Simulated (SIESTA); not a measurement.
Troubleshooting SIESTA: a failed run on the (101) slab of Zr (cut from a hypothetical simple hexagonal parent of space group no. 191, neither the hcp ground state nor the omega phase; 5 atoms in the cell). The aim is a self-consistent single point with DFT, GGA revPBE, numerical atomic orbitals TZP, PseudoDojo PBE standard norm-conserving potentials (rewritten from UPF to PSML).

Input as run:

```
# files in the folder: Zr.psml (PseudoDojo PBE standard)
SystemName  Zr
SystemLabel Zr

NumberOfAtoms                5
NumberOfSpecies              1
%block ChemicalSpeciesLabel
  1 40 Zr
%endblock ChemicalSpeciesLabel
LatticeConstant              1.0 Ang
%block LatticeVectors
     3.012962000    0.000000000    0.000000000
     1.506481000    4.007085000    0.000000000
     0.000000000    0.000000000   21.888000000
%endblock LatticeVectors
AtomicCoordinatesFormat      Bohr
%block AtomicCoordinatesAndAtomicSpecies
     7.993042919    7.103136638   13.228085291  1
     5.146203570    3.892295010   16.954624000  1
     2.299364221    0.681453383   20.681162708  1
     2.299369915    5.042912536   24.407701416  1
     5.146203570    1.832070908   28.134240125  1
%endblock AtomicCoordinatesAndAtomicSpecies

XC.functional                GGA
XC.authors                   revPBE
PAO.BasisSize                TZP
PAO.EnergyShift              0.005 Ry
MeshCutoff                   350
%block kgrid.MonkhorstPack
    9   0   0  0.0
    0   9   0  0.0
    0   0   1  0.0
%endblock kgrid.MonkhorstPack
OccupationFunction           FD
ElectronicTemperature        0.136 eV

MaxSCFIterations             150
SCF.Mixer.Method             Pulay
SCF.Mixer.Weight             0.1
SCF.Mixer.History            8
SCF.DM.Tolerance             1.0E-05
Diag.ParallelOverK           true
WriteForces                  true
```

Output, abridged:

```
reinit: Reading from file input.fdf

reinit: System Name: Zr
reinit: System Label: Zr

coor:   Atomic-coordinates input format  =     Cartesian coordinates
coor:                                            (in Bohr units)

siesta: Atomic coordinates (Bohr) and species
siesta:      7.99304   7.10314  13.22809  1        1
siesta:      5.14620   3.89230  16.95462  1        2
siesta:      2.29936   0.68145  20.68116  1        3
siesta:      2.29937   5.04291  24.40770  1        4
siesta:      5.14620   1.83207  28.13424  1        5

siesta: System type = slab

initatomlists: Number of atoms, orbitals, and projectors:      5   125    90

siesta: ******************** Simulation parameters ****************************
redata: Spin configuration                          = none
redata: Time-Reversal Symmetry                      = T
redata: Number of Atomic Species                    =        1
ERROR

FDF module: fdf_physical:  no unit specified for MeshCutoff

     File: fdf.F90
     Line:  2144
Note: The following floating-point exceptions are signalling: IEEE_INVALID_FLAG IEEE_OVERFLOW_FLAG
STOP Stopping Program
```

Question: From the messages shown, name the fault and mend the input.

Answer: The fault is an energy without its unit. The key takes a value and a unit. To fix it, add the unit. The program stopped before any SCF iteration.

An input that runs soundly differs in these lines (not the only fix; some lines may just follow from the change or write a value another way):
```diff
-MeshCutoff                   350
+MeshCutoff                   350 Ry
```

With that input, the run converged in 20 iterations: free energy E − TS -6883.1991 eV; Fermi level (on the code's own zero) -4.18 eV; pressure averaged over the cell with its vacuum -0.97 GPa; largest force (vector length) 0.454 eV/Å (DFT, GGA revPBE, numerical atomic orbitals TZP, PseudoDojo PBE standard norm-conserving potentials (rewritten from UPF to PSML)).

On the sound input: the starting cell comes from a database of computed structures (which also holds hypothetical and non-ambient phases and stackings), without a prior relaxation at this level. The slab is cut from that crystal, and its faces are unrelaxed. Its lattice was rescaled in the plane by a random factor within 2.5 % of one. Values carry the incompleteness of an atom-centred basis.
